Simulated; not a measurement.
Formation energies of neutral defects against the elements (graphite for carbon, diatomic gases, S8), in fcc Al (eV), each at one geometry relaxed with PBE and evaluated with PBE, r2SCAN. Cell and caveats: 108-site cell; 4×4×4 shifted k-points; no Hubbard U; not converged in cell size; the relaxation kept the symmetry of the starting site.

```json
[
 {"defect": "Ti on the Al site", "PBE": "-1.12", "r2SCAN": "-1.20"},
 {"defect": "Zn on the Al site", "PBE": "0.08", "r2SCAN": "0.09"},
 {"defect": "Mg on the Al site", "PBE": "0.07", "r2SCAN": "-0.02"},
 {"defect": "P on the Al site", "PBE": "0.37", "r2SCAN": "0.64"},
 {"defect": "Sc on the Al site", "PBE": "-1.06", "r2SCAN": "-1.17"},
 {"defect": "Cl on the Al site", "PBE": "0.89", "r2SCAN": "1.13"},
 {"defect": "Cu on the Al site", "PBE": "-0.19", "r2SCAN": "-0.14"},
 {"defect": "Al vacancy", "PBE": "0.58", "r2SCAN": "0.65"},
 {"defect": "Si on the Al site", "PBE": "0.43", "r2SCAN": "0.67"}
]
```

PBE less r2SCAN: over the 9 rows with both numbers (drawn at random from the settled rows of this host; unsettled states are left out), mean -0.07 eV, median -0.05 eV, mean size 0.13 eV, from -0.27 to 0.11 eV.
